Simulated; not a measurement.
**BeSe: biaxial strain −0.42 %, plane normal [111], relaxed out of plane**

Consider BeSe in the zinc blende structure (space group F-43m, No. 216; a = 5.0816 Å). Axes: x, y, z lie along the cube axes.

The change: biaxial strain −0.42 %, plane normal [111], relaxed out of plane (Cartesian); in-plane vectors clamped, the third vector and the atoms free.

Method: DFT with LDA, PAW potentials and a 420 eV plane-wave cutoff, no spin-orbit coupling. Settings: 11×11×11 k-points, 0.05 eV Fermi–Dirac smearing.

| quantity | base | changed | shift |
|---|---|---|---|
| volume per atom | 16.40 Å³ | 16.29 Å³ | -0.11 Å³ |
| energy relative to the base (free energy F) | 0 meV/atom | +0.4 meV/atom | +0.4 meV/atom |
| pressure (mean of the normal stresses, compression positive) | -0.1 kbar | 5.7 kbar | +5.73 kbar |
| band gap | 2.40 eV | 2.37 eV | -0.03 eV |
| gap character | indirect, Γ → X | indirect, Γ → F | – |
| smallest direct gap | 4.43 eV | 4.46 eV | +0.03 eV |
| electron mass | 0.83 mₑ along k, 0.26 mₑ across (at X) | 0.83 mₑ along k, 0.26 mₑ across (at F) | – |
| valence-band top at Γ (three highest levels, from the VBM) | 0.00, 0.00, 0.00 eV | 0.00, 0.00, -0.05 eV | – |
| out-of-plane strain | – | +0.17 % | – |
| mean in-plane stress (compression positive) | – | +0.8 GPa | – |

Final structure (turned so that z lies along the plane normal):

```xyz
2
Lattice="3.5782 0.0000 0.0000 1.7891 3.0988 0.0000 1.7891 -1.0329 2.9388" Properties=species:S:1:pos:R:3 pbc="T T T"
Be     0.0000     0.0000     0.0021
Se     3.5782     0.0000     2.2020
```

Masses are band curvatures over ±0.01 Å⁻¹ around the edge. Along k means along the line from Γ to the band edge. No phonon test of stability was made. Labels are those of the standard path for the cell's own space group: F of the strained cell is the point that was X in the cubic one.
